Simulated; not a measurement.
## Ni3Si, response to strain

The parent structure is Ni3Si in the Cu3Au type structure (space group Pm-3m, No. 221; not spin-polarised; relaxed with 0.1 eV smearing).

```
CELL_PARAMETERS angstrom
      3.50700     0.00000     0.00000
      0.00000     3.50700     0.00000
      0.00000     0.00000     3.50700
ATOMIC_POSITIONS crystal
  Si 0.00000 0.00000 0.00000
  Ni 0.00000 0.50000 0.50000
  Ni 0.50000 0.00000 0.50000
  Ni 0.50000 0.50000 0.00000
```

Cartesian axes are those of the cell as printed.

Strains are applied to the cell and any free atomic positions relax; under biaxial strain the out-of-plane vector relaxes too.

Level of theory: plane-wave PAW DFT at the PBE level (unnamed code 420 eV), no SOC.

Candidates:
(a) uniaxial strain ε_zz = +1.67 %
(b) uniaxial strain ε_xx = +4.48 %
(c) biaxial strain −3.80 %, plane normal [001], relaxed out of plane
(d) biaxial strain −4.96 %, plane normal [001], relaxed out of plane

Notes on the quantities. energy relative to the base: free energy F.

Q: Order them by energy relative to the base, highest first.

A: (d) biaxial strain −4.96 %, plane normal [001], relaxed out of plane (+66 meV/atom), (c) biaxial strain −3.80 %, plane normal [001], relaxed out of plane (+37 meV/atom), (b) uniaxial strain ε_xx = +4.48 % (+20 meV/atom), (a) uniaxial strain ε_zz = +1.67 % (+2.9 meV/atom)

No phonon test of stability was made. Starting moments died away, wholly or in part, for the base; another magnetic solution may exist. The final runs are not spin-polarised.
